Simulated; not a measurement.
# Response to strain in MoSe2

The reference is MoSe2 in the 2H-MoS2 type structure (space group P6_3/mmc, No. 194; a = 3.305 Å, c = 13.096 Å; layered, stacked along the Cartesian z axis). Axes: x lies along a and z along c of the hexagonal cell.

Strains are applied to the cell and any free atomic positions relax; under biaxial strain the out-of-plane vector relaxes too.

All numbers come from r2SCAN+rVV10, no spin-orbit coupling.

Candidates:
(a) strain tensor (xx, yy, zz, yz, xz, xy) = (−1.77, +1.78, +0.88, +1.19, −1.06, −0.68) %
(b) biaxial strain +1.12 %, plane normal [001], relaxed out of plane
(c) biaxial strain −3.43 %, plane normal [001], relaxed out of plane

For the base:

| Property | Value |
|---|---|
| Band gap | 0.98 eV |

Task: Order them by band gap, highest first.

Result: (c) biaxial strain −3.43 %, plane normal [001], relaxed out of plane (1.11 eV), (a) strain tensor (xx, yy, zz, yz, xz, xy) = (−1.77, +1.78, +0.88, +1.19, −1.06, −0.68) % (1.02 eV), (b) biaxial strain +1.12 %, plane normal [001], relaxed out of plane (0.94 eV)

No phonon test of stability was made.
